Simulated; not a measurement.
## One structure in several materials: (110) film, 6 layers, bare, biaxial strain -1.5 %

Method: PBE (plane waves to 420 eV, PAW).

Model cells with vacuum, each cut from its own PBE crystal and relaxed in the symmetry of the start; in-plane lattice held, smallest surface cell. Spin was allowed only where a name says so.

Spin-orbit coupling is left out.

| material | gap (eV) |
|---|---|
| AlAs (zinc blende) | ___ |
| ZnTe (zinc blende) | 1.56 |
| AlSb (zinc blende) | 0.59 |
| AlP (zinc blende) | ___ |

### Question
What belongs in the gaps?

### Answer

- AlAs (zinc blende), gap (eV): 0.94
- AlP (zinc blende), gap (eV): 1.17
